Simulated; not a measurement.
# Cubic perovskite BaZrO₃: properties by level of theory

Reference values: lattice constant a 4.191 Å (measured, temperature not stated, not corrected to a static lattice; as tabulated in Evarestov et al. (2010), arXiv:1010.1170); bulk modulus 189 GPa (measured, with a wide scatter between published measurements, temperature not stated, no zero-point or thermal correction; as tabulated in Sepliarsky et al. (2023), arXiv:2212.03924); band gap 5.3 eV (measured, temperature not stated, no zero-point or thermal correction, first of three measured values (5.3, 4.86, 4.8); as tabulated in Lindman et al. (2015), arXiv:1503.06612).

| level (code) | lattice constant a (Å) | bulk modulus (GPa) | band gap (eV) |
|---|---|---|---|
| PBE+SOC | 4.227 | 150 | 3.21 |
| PBE0 | 4.192 | 166 | 5.47 |
| Hartree–Fock | 4.230 | 171 | 13.24 |

Differences from the reference values (errors of the level alone only where the reference is corrected to a static lattice):

| level | lattice constant a (%) | bulk modulus (%) | band gap (eV) |
|---|---|---|---|
| PBE+SOC | +0.86 | -21 | -2.09 |
| PBE0 | +0.02 | -12.2 | +0.17 |
| Hartree–Fock | +0.93 | -9.5 | +7.94 |

Nearest: lattice constant a, not ranked (reference at room or unstated temperature); bulk modulus, not ranked (reference at room or unstated temperature); band gap, PBE0.

Computed values are for a static lattice. Spin–orbit coupling is included only where a level's name says +SOC; with heavier elements it mostly lowers gaps and can invert bands.  Band gaps are at the measured cell; lattice constants and bulk moduli come from equation-of-state fits at each level. Cutoffs and k meshes differ between the levels. The program's density-functional and Hartree–Fock values are scalar-relativistic unless marked +SOC, with PAW data made under PBE.

The program's density-functional and Hartree–Fock values are scalar-relativistic unless marked +SOC, with PAW data made under PBE.

Differences are worked out from the printed values.

The program is a quantum-chemistry and plane-wave code.
